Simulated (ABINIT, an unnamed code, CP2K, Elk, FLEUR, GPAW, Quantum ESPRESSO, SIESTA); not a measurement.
Code comparison for Cs (Im-3m, 1 atom in the cell)

Self-consistent single point, at a second geometry (lattice scaled by 0.98). First geometry:

```
CELL_PARAMETERS angstrom
     -3.05549     3.05549     3.05549
      3.05549    -3.05549     3.05549
      3.05549     3.05549    -3.05549
ATOMIC_POSITIONS crystal
  Cs 0.00000 0.00000 0.00000
```

Shared settings, as the unnamed code writes them: kpoints.mp_grid.grid = 5 5 5; scf.occupations.method = fermi_dirac; scf.occupations.width = 0.136 eV. Potentials and cutoffs stand in the table.

| code | model | ΔF from the first geometry (meV/atom) | pressure (GPa) | cutoff |
|---|---|---|---|---|
| GPAW | PBE, GPAW PAW datasets PBE (gpaw-data 1.0.1) | 4.6 | 0.18 | 550 eV |
| Quantum ESPRESSO | PBE, PseudoDojo standard norm-conserving (PBE) pseudopotentials | 4.4 | 0.18 | 50 Ry |
| ABINIT | PBE, PAW (JTH v2.0 PBE PAW) | 4.7 | 0.07 | 571 eV |
| Elk | PBE, all-electron FP-LAPW, Elk's shipped species files, APW+lo basis with extra local orbitals | 5.2 | – | rgkmax 8 |
| unnamed code | PBE, default PAW files | 4.5 | 0.18 | 420 eV |
| CP2K | PBE, GPW, DZVP-MOLOPT-SR-GTH basis, GTH-PBE potentials (GTH_POTENTIALS) | 9.4 | 0.30 | grid 500 Ry |
| FLEUR | PBE, all-electron FLAPW (FLEUR), scalar-relativistic valence | 4.5 | – | Kmax 3.8 1/bohr |
| SIESTA | GGA PBE, numerical atomic orbitals DZP, PseudoDojo PBE standard norm-conserving potentials (rewritten from UPF to PSML) | 12.1 | 0.41 | grid 400 Ry |

A dash marks a value that a program does not give, or that is left out as unsure.

The spread over the programs that give each value: ΔF from the first geometry within 7.7 meV/atom; pressure within 0.34 GPa.

CP2K and SIESTA use small atom-centred bases, whose incompleteness enters pressures, forces and empty levels differently from a plane-wave cutoff. Elk and FLEUR treat all electrons, but the usual bases taken here (sphere radii, linearisation, local orbitals, empty states) were not tested for convergence, so the values are no reference for the others. The unnamed code's pressure is given at a fixed set of plane waves, as the other plane-wave codes print theirs. ABINIT's pressure of 0.07 GPa doesn't fit its own energies: its ΔF is close to that of the other plane-wave codes, which all give 0.18 GPa. The low value is an artefact of the computed stress at these settings, not a sign of a different equation of state, and it widens the spread in pressure.

The starting cell has typed, rounded lattice constants, without a prior relaxation at this level. Its lattice was rescaled by a random factor within 2.5 % of one. For this run, on top of that: lattice scaled by 0.98.

Keys are those of the unnamed code.
